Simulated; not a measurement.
Formation enthalpy of HgS (model structure, started from the PtS type, P4₂/mmc, No. 131, 4 atoms in the cell) at several levels of theory

No measured value is used here.

| level (code) | value (eV/atom) |
|---|---|
| PBE | 0.088 |
| PBEsol | 0.068 |
| PBE-D3(BJ) | 0.086 |

Density-functional levels without +SOC have no spin–orbit coupling, which shifts binding energies of heavy elements. PBE, PBEsol, PBE-D3(BJ): an element's reference phase differs from the standard state of thermochemical tables. Each level is taken at its own relaxed cell. The program's density-functional and Hartree–Fock values are scalar-relativistic unless marked +SOC, with PAW data made under PBE.

A model structure was made by putting elements into a prototype or built by hand; it is no filed structure, need not be a known phase, and can be a saddle point held by its symmetry.

The program is a code for electronic structure.
